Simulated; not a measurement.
**What Sb on a Bi site, symmetric start does to Bi2Te3**

Base system: a 15-atom supercell of Bi2Te3 in the Bi2Te3 type structure (space group R-3m, No. 166; a = 4.395 Å, c = 31.384 Å (hexagonal axes)) at its relaxed geometry.

Now apply this change: a neutral Sb on a Bi site, symmetric start, atoms relaxed at fixed cell.

Method: r2SCAN+rVV10/PAW, scalar-relativistic without spin-orbit coupling. Settings: 3×4×4 k-points, 0.01 eV Fermi–Dirac smearing.

```csv
quantity,base,changed,shift
energy gained by relaxation,–,0.05 eV,–
largest displacement of a host atom from its site in the perfect cell,–,0.09 Å,–
mean distance from the defect site to its nearest host atoms,3.06 Å,2.96 Å,-0.10 Å
```

Cost of the whole job for the changed cell (relaxation, final SCF and bands): about 100 core-minutes (a rough figure).

Other magnetic orders, which the real material may have, were not ruled out. In so small a cell the defect repeats every few ångströms: this is an ordered compound, not a dilute defect. The defect started on the symmetric site and kept its symmetry, so it may sit on a saddle. Seeded moments were not kept for Sb on a Bi site. The defect cell is spin-polarised and ends with 0.0 μB.
